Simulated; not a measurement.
Take ZrS₂ in the CdI2 type structure (space group P-3m1, No. 164; layered, stacked along the Cartesian z axis) as the base.

```xyz
3
Lattice="3.6351 0.0000 0.0000 -1.8176 3.1481 0.0000 0.0000 0.0000 5.7198" Properties=species:S:1:pos:R:3 pbc="T T T"
Zr     0.0000     0.0000     0.0000
S      0.0000     2.0987     1.4605
S      1.8176     1.0494     4.2593
```

Cartesian axes are those of the cell as printed.

The values are results of plane-wave PAW DFT at the PBE-D3(BJ) level (unnamed code 420 eV), no spin-orbit coupling, earlier PAW set, not measurements.

Base values:

| Quantity | Value |
|---|---|
| Band gap | 0.66 eV |
| Pressure | 0.0 kbar |
| Shortest interatomic distance | 255.7 pm |

Perturbation: uniaxial strain ε_yy = −0.49 %, all other strain components held at zero; the atoms relax in the strained cell.

**Question.** Predict the new band gap.

**Answer.** The band gap decreases by 0.03 eV, from 0.66 eV to 0.63 eV.

**Question.** Predict the new pressure.

**Answer.** The pressure (mean of the normal stresses, compression positive) goes from zero to 2.8 kbar.

**Question.** How does this affect the shortest interatomic distance?

**Answer.** The shortest interatomic distance drops by 0.45 pm to 255.2 pm.

No phonon test of stability was made.
